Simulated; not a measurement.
Consider HgSe in the zinc blende structure (space group F-43m, No. 216; a = 6.133 Å).

The values are results of PBEsol (PAW; 420 eV plane waves; no SOC), not measurements.

Before the change:

| Quantity | Value |
|---|---|
| Pressure | 0.0 GPa |
| Band gap | zero |

It is then changed as follows: every lattice vector is shortened by 1.00 %, atoms relaxed at fixed cell.

Q: Estimate the effect on the energy relative to the base.

A: The energy increases by 4.4 meV/atom.

Q: What does the calculation give for the pressure after the change?

A: The pressure goes from zero to 1.7 GPa.

Q: Predict the new band gap.

A: The band gap is still zero.

The mesh was chosen for an insulator and is coarse for the gapless case. Spin-orbit coupling, missing from the scalar runs, can matter with Hg. The cells carry an imposed strain or load. Stability against distortions was not tested. All final runs are without spin polarisation. The zero gap is a property of zinc blende HgSe, a semimetal with inverted bands: its highest filled and lowest empty levels touch at Γ.
